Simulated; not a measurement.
**Parameter sweep on TiN (Fm-3m, 2 atoms in the cell)**

```
TiN
1.0
    0.00000     2.10260     2.10260
    2.10260     0.00000     2.10260
    2.10260     2.10260     0.00000
Ti N
1 1
Direct
  0.00000   0.00000   0.00000
  0.50000   0.50000   0.50000
```

Base run A: PBE, self-consistent single point.

Its settings: kpoints.mp_grid.grid = 9 9 9; hamiltonian.xc = pbe; hamiltonian.pseudopotentials = {kind: paw} (the program's default PAW files); scf.occupations.method = fermi_dirac; scf.occupations.width = 0.1 eV.

The starting cell comes from a database of computed structures (which also holds hypothetical and non-ambient phases and stackings), without a prior relaxation at this level. Its lattice was rescaled by a random factor within 2.5 % of one. Spin polarisation is off, which suits rocksalt TiN, a non-magnetic metal. In the base run, with a pressure of about 9 GPa the cell is away from its equilibrium volume at this level. The program's pressure includes its estimate of the finite-basis (Pulay) stress.

ΔF is the free energy per atom less that of run A. 

| run | kpoints.mp_grid.grid, scf.occupations.width | ΔF (meV/atom) | pressure (GPa) | TS (meV/atom) | k-points |
|---|---|---|---|---|---|
| A | 9 9 9, 0.1 eV | 0.00 | 8.80 | 12.3 | 35 |
| B | 6 6 6, 0.03 eV | 3.0 | 8.58 | 1.6 | 16 |
| C | 6 6 6, 0.1 eV | -3.8 | 8.72 | 13.9 | 16 |
| D | 6 6 6, 0.3 eV | -55.8 | 10.05 | 118.6 | 16 |
| E | 7 7 7, 0.03 eV | 9.4 | 8.75 | 2.0 | 20 |
| F | 7 7 7, 0.1 eV | 2.5 | 8.88 | 13.6 | 20 |
| G | 7 7 7, 0.3 eV | -51.8 | 10.29 | 123.9 | 20 |
| H | 9 9 9, 0.03 eV | 5.6 | 8.68 | 1.0 | 35 |
| I | 11 11 11, 0.03 eV | 12.5 | 8.84 | 2.2 | 56 |
| J | 11 11 11, 0.1 eV | 4.4 | 8.97 | 15.8 | 56 |
| K | 11 11 11, 0.3 eV | -51.9 | 10.28 | 124.1 | 56 |

Run H against A: The free energy rises by 5.6 meV/atom and the pressure goes from 8.80 to 8.68 GPa.

Run D against A: The free energy falls by 55.8 meV/atom and the pressure goes from 8.80 to 10.05 GPa.

Run F against A: The free energy rises by 2.5 meV/atom and the pressure hardly changes (8.80 to 8.88 GPa).

Keys are those of the program.
